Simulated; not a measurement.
Response to strain and stress in B

Consider B in a hypothetical cell built from a structure prototype, not boron's stable icosahedral form (space group Cmce, No. 64; a = 2.925 Å, b = 5.306 Å, c = 3.249 Å). Axes: x, y, z lie along a, b, c of the conventional cell.

Atoms relax in every strained cell; under biaxial strain the out-of-plane vector relaxes, under stress the whole cell.

The values are results of plane-wave PAW DFT at the PBEsol level (unnamed code 420 eV), spin-orbit coupling left out, not measurements.

Base values:

| Property | Value |
|---|---|
| Pressure | 0.0 GPa |

Problem. The aim is a pressure between 19.1 GPa and 20.9 GPa. Which of these changes reaches it?
A. uniaxial strain ε_zz = −1.02 %
B. uniaxial strain ε_xx = +2.44 %
C. isotropic strain −0.91 %
D. isotropic strain −2.16 %
E. tensor shear ε_xz = +0.62 %

Solution. D, isotropic strain −2.16 %. It gives 19.8 GPa; uniaxial strain ε_xx = +2.44 % gives -6.0 GPa; uniaxial strain ε_zz = −1.02 % gives 2.7 GPa; tensor shear ε_xz = +0.62 % gives 0.0 GPa; isotropic strain −0.91 % gives 7.8 GPa. Changes not listed may reach it too

For a metal the 13 × 13 × 10 k-mesh used here is rough: anisotropic stresses are uncertain by several tenths of a GPa, and small strain energies follow. Relaxations keep the symmetry of their start, so a distortion to a lower symmetry or another phase is not found.
